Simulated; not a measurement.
Take Ti in the hcp (Mg type) structure (space group P6_3/mmc, No. 194) as the base.

```xyz
2
Lattice="2.9363 0.0000 0.0000 -1.4681 2.5429 0.0000 0.0000 0.0000 4.6372" Properties=species:S:1:pos:R:3 pbc="T T T"
Ti     0.0000     1.6953     3.4779
Ti     1.4681     0.8476     1.1593
```

Method: r2SCAN, without spin-orbit coupling, earlier PAW set.

Before the change:

The c/a ratio is 1.579 and the volume per atom is 17.31 Å³.

One thing is altered: every Ti is replaced by Tl; the structure is relaxed again.

Tabulated Pauling electronegativity and covalent radius: Ti 1.54, 1.60 Å; Tl 1.62, 1.45 Å.

**Question.** What happens to the c/a ratio?

**Answer.** The c/a ratio goes up by 0.012 to 1.591.

**Question.** How does this affect the volume per atom?

**Answer.** The volume per atom goes up by 12.76 Å³ (17.31 Å³ → 30.07 Å³).

Stability against distortions was not tested. All final runs are without spin polarisation.
